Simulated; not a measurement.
One thermal frame of MoSi2 (C11b type), cell Si36Mo18, with the crystal as the starting point [in the run: it stayed crystalline; mean temperature 302 K (target 300 K); density 6.16 g/cm³], 300 K, computed (plane waves, PAW) at several levels on the same positions and k-sampling (2x2x2 mesh shifted by half a step); no spin polarisation or spin-orbit coupling.

The frame comes from MD with PBE. The base level is PBE (cutoff 420 eV), whose static pressure on this k-sampling is -0.1 GPa. On the run's last frame a denser k-mesh moved the forces by 0.044 eV/Å rms, the static pressure by 0.13 GPa and the free energy by 3 meV/atom, which is about how far such values are converged. That check is the base level's. Differences between levels on one k-sampling err less than the absolute values. Cutoffs of the other levels: 500 eV for r2SCAN, the files' default (420 eV for most) otherwise. Volume per atom 13.68 Å³.

```
level   static pressure less the base's (GPa)  rms force change from the base (eV/Å)            cost
------  -------------------------------------  -------------------------------------  --------------
PBE                                         0                                      0          (base)
r2SCAN                                      ?                                   0.04  (not compared)
```

Problem. Some entries are withheld; supply them.

Solution. 
- r2SCAN, static pressure less the base's (GPa): -3.5

The program is a first-principles code.
